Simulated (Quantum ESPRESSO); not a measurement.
**How a calculation on BaSiGe (P2_13, 12 atoms in the cell) responds to its settings**

```yaml
crystal:
  lattice:
    - [6.76226, 0.00000, 0.00000]
    - [0.00000, 6.76226, 0.00000]
    - [0.00000, 0.00000, 6.76226]
  atoms:
    - { symbol: Ba, position: [0.37390, 0.87390, 0.62610] }
    - { symbol: Ba, position: [0.12610, 0.12610, 0.12610] }
    - { symbol: Ba, position: [0.87390, 0.62610, 0.37390] }
    - { symbol: Ba, position: [0.62610, 0.37390, 0.87390] }
    - { symbol: Si, position: [0.07724, 0.57724, 0.92276] }
    - { symbol: Si, position: [0.42276, 0.42276, 0.42276] }
    - { symbol: Si, position: [0.57724, 0.92276, 0.07724] }
    - { symbol: Si, position: [0.92276, 0.07724, 0.57724] }
    - { symbol: Ge, position: [0.67200, 0.17200, 0.32800] }
    - { symbol: Ge, position: [0.82800, 0.82800, 0.82800] }
    - { symbol: Ge, position: [0.17200, 0.32800, 0.67200] }
    - { symbol: Ge, position: [0.32800, 0.67200, 0.17200] }
```

Base run A: PBEsol, PseudoDojo standard norm-conserving (PBESOL) pseudopotentials (Quantum ESPRESSO 7.5), self-consistent single point.

Its settings: ecutwfc = 80 Ry; occupations = smearing; smearing = gauss; degauss = 0.0073499 Ry; potentials = {Ba: Ba.upf, Si: Si.upf, Ge: Ge.upf}; K_POINTS = automatic 2 2 2 0 0 0; conv_thr = 1e-10 Ry; mixing_beta = 0.4.

The starting cell comes from a database of computed structures (which also holds hypothetical and non-ambient phases and stackings), without a prior relaxation at this level. Its lattice was rescaled by a random factor within 2.5 % of one.

ΔF is the free energy per atom less that of run A. A dash stands where there is no value to compare (another energy zero or no entropy term, no result, no spin, no clean gap, or a mesh too coarse for one). 

Runs:
- B: degauss: 0.0073499 Ry → 0.02205 Ry
- C: smearing: gauss → mp; degauss: 0.0073499 Ry → 0.02205 Ry
- D: smearing: gauss → cold; degauss: 0.0073499 Ry → 0.02205 Ry
- E: occupations: smearing → tetrahedra_opt; smearing: gauss → default; degauss: 0.0073499 Ry → default

```csv
run,ΔF (meV/atom),pressure (GPa),largest force (eV/Å),gap on the mesh (eV)
A,0.00,0.20,0.079,0.789
B,-0.72,0.24,0.086,0.791
C,1.46,0.16,0.070,0.787
D,4.2,0.22,0.073,–
E,0.00,0.20,0.079,0.789
```

Run D against A: The free energy rises by 4.2 meV/atom, the pressure moves little (0.20 to 0.22 GPa) and the largest force goes from 0.079 to 0.073 eV/Å.

Run B against A: The free energy hardly moves (within 1 meV/atom), the pressure hardly changes (0.20 to 0.24 GPa), the largest force goes from 0.079 to 0.086 eV/Å and the gap on the mesh hardly changes (0.789 to 0.791 eV).

Run C against A: The free energy rises by 1.5 meV/atom, the pressure hardly changes (0.20 to 0.16 GPa), the largest force goes from 0.079 to 0.070 eV/Å and the gap on the mesh hardly changes (0.789 to 0.787 eV).
